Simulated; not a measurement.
The parent structure is MoSe$_{2}$ in the 2H-MoS2 type structure (space group P6_3/mmc, No. 194; a = 3.228 Å, c = 12.347 Å; layered, stacked along the Cartesian z axis).

Perturbation: the layers are restacked (one layer a cell, next layer not shifted, start P-6m2; a/√3 is a third of the long diagonal of a hexagonal layer's cell, and shifts in brackets are in units of the in-plane vectors) and relaxed.

Levels (PAW): PBEsol-D3(BJ) (420 eV, spin-orbit coupling left out); r2SCAN (500 eV, no spin-orbit coupling); HSE06 (420 eV, no SOC).

One geometry, relaxed with PBEsol-D3(BJ), under each level:

```json
[
 {"level": "PBEsol-D3(BJ)", "band gap": "1.05 eV", "hole mass": "–"},
 {"level": "r2SCAN", "band gap": "1.20 eV", "hole mass": "0.77 mₑ along k, 1.8 mₑ across (at A)"},
 {"level": "HSE06", "band gap": "[?]", "hole mass": "–"}
]
```

Problem. Give the withheld HSE06 results.

Solution. 
- HSE06, band gap: 1.61 eV

Single points use the geometry relaxed with PBEsol-D3(BJ). HSE06 gaps are upper bounds (no full band path). Effective masses come from finite differences of ±0.01 Å⁻¹. Along k means along the line from Γ to the band edge. Stability against distortions was not tested.
